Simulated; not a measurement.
InSe: element substitutions

Base system: InSe in the beta-GaS type structure (space group P6_3/mmc, No. 194; a = 3.9529 Å, c = 16.3089 Å).

Each row replaces one element on all its sites; cell and atoms are relaxed.

Level of theory: PBEsol-D3(BJ), PAW, 420 eV (scalar-relativistic without spin-orbit coupling).

```
change   lattice parameter a  band gap  c/a ratio
-------  -------------------  --------  ---------
base                 3.953 Å   0.43 eV      4.126
In → Cd              4.306 Å   0.50 eV      3.259
Se → W               3.053 Å      zero      6.148
In → Sb                    ?      zero          ?
```

**Question.** Some entries are withheld; estimate them.

**Answer.** 
- In → Sb, lattice parameter a: 3.534 Å
- In → Sb, c/a ratio: 5.234

A substituted structure can be a hypothetical phase: it was relaxed in the symmetry of its start and not tested for stability. All rows were run without spin polarisation. CdSe, InW and SbSe changed shape or symmetry markedly on relaxing and may have left the parent's structure type. The D3 term's C6 switches between coordination references near this geometry, which can add small steps to energies.
